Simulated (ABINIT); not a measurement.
# Several settings converged on GaSb (R3m, 2 atoms in the cell)

```xyz
2
Lattice="0.0000 3.0652 3.0652 3.0652 0.0000 3.0652 3.0652 3.0652 0.0000" Properties=species:S:1:pos:R:3 pbc="T T T"
Ga     0.0289     0.0289     0.0289
Sb     1.5326     1.5326     1.5326
```

Base method: PBEsol, norm-conserving pseudopotentials (PseudoDojo nc-sr-04 PBEsol standard) (plane waves; ABINIT).

Base settings: pseudos = [Ga.upf, Sb.upf]; ecut = 40 Ha; occopt = 3; tsmear = 0.00073499 Ha; ngkpt = 3 3 3; nshiftk = 1; shiftk = 0 0 0; potentials = PseudoDojo nc-sr-04 PBEsol standard; nband = 19; kptopt = 1.

The count of work is k-points × plane waves × bands × iterations; it is no time. Core times come from one kind of shared machine, to one figure; runs under 30 s give none.

**The cutoff for other potential files**

Level: DFT, PBEsol, plane waves, norm-conserving pseudopotentials (PseudoDojo nc-fr-04 PBEsol standard).

In this ladder: potentials = PseudoDojo nc-fr-04 PBEsol standard.

The second cell is the first with its lattice scaled by 0.98.

The mesh stays at the base's, so the ladder's end is converged at best in this setting alone.

Only quantities that move along the ladder and can be compared are tabulated.

```csv
ecut,free energy less the last step's (meV/atom),energy of the compressed cell less the first (meV/atom),pressure (GPa),largest difference of a force vector from the last step's (eV/Å),count of work / last,core time / last (rough)
18 Ha,47905.88,1312.15,-840.44,0.050,0.11,–
22 Ha,15282.35,-407.58,-405.73,0.070,0.15,–
28 Ha,1468.56,-1.56,-66.80,0.014,0.21,0.4
34 Ha,62.21,29.12,-2.91,0.001,0.28,–
40 Ha,1.48,30.56,1.86,0.000,0.38,0.5
48 Ha,0.82,30.58,1.94,0.000,0.43,0.4
60 Ha,0.39,30.53,1.92,0.000,0.65,0.7
80 Ha,0.00,30.49,1.93,0.000,1.0,1
```

Coarsest ecut that holds the free energy within 5 meV/atom of the last step, with all finer ones: 40 Ha, at 0.38 of the last step's count of work; the step before is off by 62 meV/atom.

Coarsest ecut that holds the forces within 0.01 eV/Å of the last step, with all finer ones: 34 Ha, at 0.28 of the last step's count of work; the step before is off by 0.014 eV/Å.

Coarsest ecut that holds the energy of the compressed cell less the first within 2 meV/atom of the last step, with all finer ones: 34 Ha, at 0.28 of the last step's count of work; the step before is off by 32 meV/atom.

The energy difference between the two cells stays within 1 meV/atom of the last step's from 40 Ha on, the total only from 48 Ha on: much of the error is common to both cells and cancels.

At the lowest cutoff the pressure lies 842 GPa under the last step's, the usual sign of Pulay stress in an incomplete plane-wave basis.

**The setting fft**

The mesh stays at the base's, so the ladder's end is converged at best in this setting alone.

Only quantities that move along the ladder and can be compared are tabulated.

| boxcutmin | free energy less the last step's (meV/atom) | pressure (GPa) | largest difference of a force vector from the last step's (eV/Å) |
|---|---|---|---|
| 1.2 | -47.48 | 3.14 | 0.070 |
| 1.5 | 0.37 | 1.85 | 0.000 |
| 1.8 | 0.00 | 1.85 | 0.000 |
| 2.5 | 0.00 | 1.85 | 0.000 |

Coarsest boxcutmin that holds the pressure within 0.1 GPa of the last step, with all finer ones: 1.5; the step before is off by 1.3 GPa.

Coarsest boxcutmin that holds the forces within 0.02 eV/Å of the last step, with all finer ones: 1.5; the step before is off by 0.070 eV/Å.

Coarsest boxcutmin that holds the free energy within 1 meV/atom of the last step, with all finer ones: 1.5; the step before is off by 47 meV/atom.

On the base run: the starting cell has typed, rounded lattice constants, without a prior relaxation at this level. Its lattice was rescaled by up to half a per cent. One atom was moved a little off its site on purpose. The run gives no clean gap (levels at the Fermi energy touch, overlap or are partly filled at this smearing), which alone does not show that the compound is a metal. Without a gap this mesh is coarse (it stands for a supercell whose shortest vector is 13 Å).
